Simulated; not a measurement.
Consider PbSe in the rock salt structure (space group Fm-3m, No. 225; a = 6.218 Å). Axes: x, y, z lie along the cube axes.

Structures relaxed with PBE, spin-orbit coupling left out, earlier PAW set.

Base:

Simulated powder pattern, Cu Kα1, λ = 1.54056 Å (kinematic, ideal powder, no thermal factors, no anomalous dispersion; the 10 strongest lines at most, above 2 %, up to 2θ = 90°):

| 2θ (°) | I/Imax (%) | hkl |
|---|---|---|
| 24.78 | 36 | (111) |
| 28.69 | 100 | (200) |
| 41.02 | 77 | (220) |
| 48.52 | 19 | (311) |
| 50.83 | 28 | (222) |
| 59.41 | 13 | (400) |
| 65.37 | 8.3 | (331) |
| 67.29 | 37 | (420) |
| 74.73 | 27 | (422) |
| 88.98 | 9.2 | (440) |

After one change:

Simulated powder pattern, Cu Kα1, λ = 1.54056 Å (kinematic, ideal powder, no thermal factors, no anomalous dispersion; the 10 strongest lines at most, above 2 %, up to 2θ = 90°):

| 2θ (°) | I/Imax (%) |
|---|---|
| 24.46 | 27 |
| 28.68 | 100 |
| 28.81 | 99 |
| 28.98 | 97 |
| 40.33 | 41 |
| 40.81 | 39 |
| 41.05 | 39 |
| 41.40 | 38 |
| 41.84 | 37 |
| 41.87 | 37 |

Problem. Which of these changes matches the shifts?
A) strain tensor (xx, yy, zz, yz, xz, xy) = (+0.09, −0.95, −0.35, +1.18, −1.78, +0.38) %
B) uniaxial strain ε_xx = +1.42 %
C) uniaxial strain ε_yy = −1.03 %
D) uniaxial stress, 1 GPa tension along x

Solution. A, strain tensor (xx, yy, zz, yz, xz, xy) = (+0.09, −0.95, −0.35, +1.18, −1.78, +0.38) %. Its volume per atom is 29.67 Å³ against 30.05 Å³, and its space group is P-1 (No. 2).

Stability under load was not tested beyond the relaxation.
